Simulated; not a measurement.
## Worked example: self-consistent single point of LiCrS2 (P3m1, 4 atoms in the cell) in the unnamed code

Level of theory: LDA (PW92), default PAW files made with PBE (plane waves; the unnamed code).

Input:

Unnamed-code input:
```yaml
# LiCrS2
crystal:
  lattice:
    - [3.48381700, 0.00000000, 0.00000000]
    - [-1.74190900, 3.01707500, 0.00000000]
    - [0.00000000, 0.00000000, 5.95346600]
  atoms:
    - { symbol: Li, position: [0.00000000, 0.00000000, 0.50839800] }
    - { symbol: Cr, position: [0.00000000, 0.00000000, 0.00000000], spin: 3.0 }
    - { symbol: S, position: [0.66666700, 0.33333300, 0.77636000] }
    - { symbol: S, position: [0.33333300, 0.66666700, 0.22364000] }
basis:
  ecutwfc: 420.0 eV
kpoints:
  mp_grid: { grid: [8, 8, 4] }
hamiltonian:
  xc: lda
  pseudopotentials: { kind: paw }
magnetization:
  spin_polarized: true
scf:
  occupations: { method: fermi_dirac, width: 0.02 eV }
output:
  forces: true
  eigenvalues: true
  stress: true
```

Log, with long lists cut:

```
WARN the atoms were moved onto the symmetric positions of the space group found under crystal.symmetry.tolerance 1.0e-5 (fractional …
WARN dft: RAYON_NUM_THREADS=1 ignored (pool sized by the plan → 1); use --threads N
Pseudopotentials: kind: paw
Pseudopotential: Li, paw, valence charge 3
Pseudopotential: Cr, paw, valence charge 14
Pseudopotential: S, paw, valence charge 6
Crystal: 4 atoms, lattice volume = 62.577 Å³
Basis set: ecut = 420 eV, 1213 PW (Γ)
Bands: 20, of which v1, the nominal top of the filled ones, is band 15 counted from 1 (14 counted from 0)
Symmetry: 6 space group operations
Space group: P3m1 (ITA 156), of the structure as read, at distance tolerance 4.0e-5 Å
Magnetic group: BNS 156.49 (UNI 1279), of the structure as read, at distance tolerance 4.0e-5 Å
k-points: 35 of 256 (time reversal used)
PAW frozen core: Cr, regenerated for the run's functional, and the local potential with it
PAW frozen core: S, regenerated for the run's functional, and the local potential with it
Initial density: superposition of atomic densities (chi_scale 0.1, normalization cell, long waves kept (reshape's long-wave potential 0.01 eV rms))
Starting moments: Σ|m| = 3 μB on 1 of 4 sites
Initial wavefunctions: pseudopotential atomic-orbital guess
Eigensolver: davidson
Functional: x = slater, c = lda
SCF iter   1: F=—  HF=-5267.978865 eV  |F-HF|=—  |Δ(HF+E_count)|=         —  Δρ=2.89e-2 (↑2.81e-2 ↓2.89e-2)  dr2=1.36e0  dr2_m=1.77e-1  M=2.995 μB ∫|m|=3.075 μB  β_m=0.30  ethr=3.10e-3  ⟨swp⟩=5.1  Hψ=6183  notcnv=0
Mixer restart at iter 1: flushing history
all-band conjugate gradients solve this SCF's bands
preconditioner: auto → Resta (q_TF=auto, 2.400 Å⁻¹)
spin=Collinear: Resta preconditioning applied to the charge; magnetization (m = ρ↑ − ρ↓) channel mixes plain (no charge-response kernel on spin).
SCF iter   2: F=—  HF=-5267.773052 eV  |F-HF|=—  |Δ(HF+E_count)|=   2.06e-1  Δρ=2.07e-2 (↑2.07e-2 ↓1.95e-2)  dr2=3.48e-1  dr2_m=1.36e-1  M=3.000 μB ∫|m|=3.121 μB  β_m=0.49  ethr=3.10e-3  ⟨swp⟩=2.0  Hψ=2381  notcnv=0  defer=65
SCF iter   3: F=—  HF=-5267.616324 eV  |F-HF|=—  |Δ(HF+E_count)|=   1.57e-1  Δρ=7.72e-3 (↑7.04e-3 ↓7.72e-3)  dr2=5.95e-2  dr2_m=1.69e-2  M=3.000 μB ∫|m|=3.162 μB  β_m=0.57  ethr=1.20e-3  ⟨swp⟩=2.0  Hψ=1834  notcnv=0  defer=67
SCF iter   4: F=—  HF=-5267.594365 eV  |F-HF|=—  |Δ(HF+E_count)|=   2.20e-2  Δρ=1.90e-3 (↑1.90e-3 ↓9.32e-4)  dr2=5.80e-3  dr2_m=3.59e-4  M=3.000 μB ∫|m|=3.190 μB  β_m=0.79  ethr=2.05e-4  ⟨swp⟩=2.5  Hψ=2322  notcnv=0  defer=67
SCF iter   5: F=—  HF=-5267.594836 eV  |F-HF|=—  |Δ(HF+E_count)|=   4.71e-4  Δρ=3.19e-4 (↑3.19e-4 ↓3.07e-4)  dr2=3.38e-4  dr2_m=1.72e-6  M=3.000 μB ∫|m|=3.190 μB  β_m=0.89  ethr=2.00e-5  ⟨swp⟩=2.3  Hψ=2267  notcnv=0  defer=67
SCF iter   6: F=—  HF=-5267.594839 eV  |F-HF|=—  |Δ(HF+E_count)|=   2.91e-6  Δρ=3.15e-4 (↑3.15e-4 ↓1.36e-4)  dr2=1.47e-4  dr2_m=5.53e-6  M=3.000 μB ∫|m|=3.190 μB  β_m=0.94  ethr=1.17e-6  ⟨swp⟩=2.6  Hψ=2334  notcnv=0  defer=67
SCF iter   7: F=—  HF=-5267.594843 eV  |F-HF|=—  |Δ(HF+E_count)|=   4.19e-6  Δρ=8.81e-5 (↑8.81e-5 ↓3.07e-5)  dr2=9.66e-6  dr2_m=6.78e-7  M=3.000 μB ∫|m|=3.191 μB  β_m=0.96  ethr=5.07e-7  ⟨swp⟩=2.2  Hψ=1837  notcnv=0  defer=67
SCF iter   8: F=—  HF=-5267.594841 eV  |F-HF|=—  |Δ(HF+E_count)|=   1.56e-6  Δρ=1.96e-5 (↑1.96e-5 ↓1.18e-5)  dr2=7.56e-7  dr2_m=1.22e-8  M=3.000 μB ∫|m|=3.191 μB  β_m=0.97  ethr=3.33e-8  ⟨swp⟩=2.5  Hψ=2150  notcnv=0  defer=67
SCF iter   9: F=—  HF=-5267.594841 eV  |F-HF|=—  |Δ(HF+E_count)|=   1.33e-7  Δρ=3.83e-6 (↑3.83e-6 ↓2.44e-6)  dr2=2.76e-8  dr2_m=3.99e-10  M=3.000 μB ∫|m|=3.191 μB  β_m=0.98  ethr=2.61e-9  ⟨swp⟩=2.2  Hψ=1947  notcnv=0  defer=67
SCF iter  10: F=-5267.594841 eV  HF=-5267.594841 eV  |F-HF|=3.35e-10  |Δ(HF+E_count)|=  9.99e-10  Δρ=6.55e-7 (↑6.55e-7 ↓3.51e-7)  dr2=6.96e-10  dr2_m=2.72e-11  M=3.000 μB ∫|m|=3.191 μB  ethr=9.53e-11  ⟨swp⟩=3.9  Hψ=4917  notcnv=0
SCF 1 converged in 10 iterations: F = -5267.594841 eV  dr2 = 6.96e-10
SCF converged after 10 iterations
Magnetization: 3.0000 μB (16.0000 up, 13.0000 down)
Absolute magnetization: 3.1909 μB (∫|ρ↑−ρ↓|, with the PAW one-centre terms)
Spin contamination: 0.0559 ħ² per cell (⟨S²⟩ above its minimum at these occupations)
Per-site moments (μB) at R_I (Å): [(0.003003375931015637, 1.0589809527748992), (2.660381764278513, 0.9950040238337431), (-0.01964743700936883, 0.9950040238337431), (-0.024558609524461428, 0.9950040238337432)]
Free energy (F): -5267.594841 eV
Harris-Foulkes:  -5267.594841 eV  (|F-HF|=3.35e-10)
Internal energy: -5267.594839 eV  (E = F + TS)
E sigma→0 (E₀):  -5267.594840 eV
Entropy (-TS):   -0.000003 eV (-0.001 meV/atom)
Fermi energy:    8.061322 eV
--- Per-component energies (eV) ---
  E_band       = -350.303850
  E_kinetic    = 578.998403
  E_local      = -2617.494109  (includes V_loc(G=0)·N_el)
  E_nonlocal   = 111.481545
  E_hartree    = 1104.011804
  E_xc         = -341.655646
  E_vxc        = -367.034843  (∫ρ·V_xc dr)
  E_paw        = -2298.752456  (= ΣΔE_a)
  E_vpaw       = -264.280033  (= ΣTr[D̂ρ^β])
  E_aug_tail   = 0.000373  (compensation charges beyond the density's cutoff)
  E_ewald      = -1804.856274
  E_core_change = 0.671520  (= ΣΔE_core)
  E_smearing   = -0.000003  (= −TS)
  E_closure    = -0.000000  (closes the sum)
  Σ components = -5267.594841   (vs F -5267.594841, Δ=0.00e0)
--- Forces (eV/Å), atoms counted from 1 ---
  atom   1  Li     0.00000000    -0.00000000    -0.11178956
  atom   2  Cr    -0.00000000     0.00000000     0.12066457
  atom   3  S     -0.00000000     0.00000000     0.45286640
  atom   4  S      0.00000000     0.00000000    -0.46174252
  max |Σ_I F_I| component: 1.10e-6 eV/Å
--- Stress (GPa, compression-positive) ---
       -5.638887      -0.000000       0.000000
        0.000000      -5.638887      -0.000000
        0.000000      -0.000000      -5.868010
  P = ⅓ Tr σ = -5.7153 GPa (-57.153 kbar)
  The stress holds the Pulay correction. Without it, at fixed plane waves, as pw.x and ABINIT print it: P = -5.7575 GPa
--- Band table (eV; the first three rows and the last of 70) ---
  k-point 0 ↑: bands = ["-64.1831", "-36.8704", "-35.9007", "-35.8439", "-35.8439", "-6.1787", "-4.6118", "2.0320", "4.2938", "4.2938", "6.5548", "6.5548", "6.9285", "6.9583", "7.2899", "7.2899", "9.9218", "9.9218", "12.5522", "12.8678"]
  k-point 1 ↑: bands = ["-64.1831", "-36.8705", "-35.9006", "-35.8439", "-35.8439", "-6.0993", "-4.7628", "2.4552", "4.2999", "4.2999", "5.8922", "6.5475", "6.5475", "7.2612", "7.2612", "7.3530", "9.9865", "9.9865", "12.6632", "13.6072"]
  k-point 2 ↑: bands = ["-64.1831", "-36.8707", "-35.9004", "-35.8439", "-35.8439", "-6.0015", "-4.9286", "3.0622", "4.3060", "4.3060", "5.0335", "6.5411", "6.5411", "7.2320", "7.2320", "7.4131", "10.0531", "10.0531", "13.1525", "13.7846"]
  k-point 34 ↓: bands = ["-61.3605", "-36.8658", "-33.1832", "-33.1063", "-33.0966", "-4.3096", "-4.2523", "2.7224", "3.1419", "3.6998", "4.5359", "5.4313", "5.5496", "9.0966", "9.7093", "9.8320", "10.5615", "11.1886", "13.2997", "13.5549"]
```

The run converged in 10 iterations.

The starting cell comes from a database of computed structures (which also holds hypothetical and non-ambient phases and stackings), without a prior relaxation at this level. Its lattice was rescaled by up to half a per cent. One atom was moved a little off its site on purpose. With one magnetic atom in the cell only a parallel order is possible. With a pressure of about -6 GPa the cell is away from its equilibrium volume at this level. The unnamed code's pressure includes its estimate of the finite-basis (Pulay) stress.
